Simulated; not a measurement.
A structure of MgI2 on InSe (MgI2 octahedral (1T); layers strained to one cell) off equilibrium:

```
CELL_PARAMETERS angstrom
      4.02908     0.00000     0.00000
     -2.01454     3.48929     0.00000
      0.00000     0.00000    29.88000
ATOMIC_POSITIONS crystal
  Se 0.66667 0.33333 0.30120
  In 0.33333 0.66667 0.34404
  In 0.33333 0.66667 0.43842
  Se 0.66667 0.33333 0.48126
  I  0.33333 0.66667 0.58501
  Mg 0.66667 0.33333 0.64190
  I  0.00000 0.00000 0.69880
```

These are PBE+D3(BJ) (plane waves to 420 eV, PAW) values and carry that method's errors. Scalar-relativistic, without spin–orbit coupling. Its k-point mesh 9×9×1, Fermi–Dirac width 0.01 eV. A dipole correction is on.

Question: What forces act on the atoms (eV/Å, in the order given)?

Answer: 
| atom | Fx | Fy | Fz |
|---|---|---|---|
| Se1 | 0.000 | 0.000 | -0.084 |
| In2 | 0.000 | 0.000 | 0.211 |
| In3 | 0.000 | 0.000 | -0.219 |
| Se4 | 0.000 | 0.000 | -0.006 |
| I5 | 0.000 | 0.000 | 0.029 |
| Mg6 | 0.000 | 0.000 | -0.011 |
| I7 | 0.000 | 0.000 | 0.079 |
